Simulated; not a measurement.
(Cd,Hg)Te: Cd3HgTe4

A 16-atom cell of (Cd,Hg)Te started in the zinc blende structure, site fractions Cd 0.750, Hg 0.250, short-range order -0.33 in the first shell of the mixed sites (0 is random, a negative value favours unlike neighbours), space group P-43m at the end, an ordered arrangement that its symmetry holds.

The mixing enthalpy is taken against the end members in the zinc blende type, relaxed in the same cell and mesh.

These are PBE (plane waves to 420 eV, PAW) values and carry that method's errors. Scalar-relativistic, without spin–orbit coupling; with elements this heavy it can move edges by tenths of an eV. Its k-point mesh 4×4×4, Fermi–Dirac width 0.01 eV.

volume per atom: 36.46 Å³
Cd–Te bonds: 2.867 Å on average, from 2.867 to 2.867 (24)
Hg–Te bonds: 2.884 Å on average, from 2.884 to 2.884 (8)
mixing enthalpy per site of the mixed sublattice: 6 meV
departure of the mean lattice parameter from Vegard's line: under 0.15 %, inside the noise of the relaxations
PBE gap over the mesh and listed points off it: 0.18 eV

```yaml
crystal:
  lattice:
    - [0.00000, 6.63185, 6.63185]
    - [6.63185, 0.00000, 6.63185]
    - [6.63185, 6.63185, 0.00000]
  atoms:
    - { symbol: Cd, position: [0.00000, 0.00000, 0.00000] }
    - { symbol: Cd, position: [0.00000, 0.00000, 0.50000] }
    - { symbol: Hg, position: [0.00000, 0.50000, 0.00000] }
    - { symbol: Cd, position: [0.00000, 0.50000, 0.50000] }
    - { symbol: Cd, position: [0.50000, 0.00000, 0.00000] }
    - { symbol: Hg, position: [0.50000, 0.00000, 0.50000] }
    - { symbol: Cd, position: [0.50000, 0.50000, 0.00000] }
    - { symbol: Cd, position: [0.50000, 0.50000, 0.50000] }
    - { symbol: Te, position: [0.12556, 0.12333, 0.12556] }
    - { symbol: Te, position: [0.12333, 0.12556, 0.62556] }
    - { symbol: Te, position: [0.12556, 0.62556, 0.12556] }
    - { symbol: Te, position: [0.12556, 0.62556, 0.62333] }
    - { symbol: Te, position: [0.62556, 0.12556, 0.12333] }
    - { symbol: Te, position: [0.62556, 0.12556, 0.62556] }
    - { symbol: Te, position: [0.62333, 0.62556, 0.12556] }
    - { symbol: Te, position: [0.62556, 0.62333, 0.62556] }
```
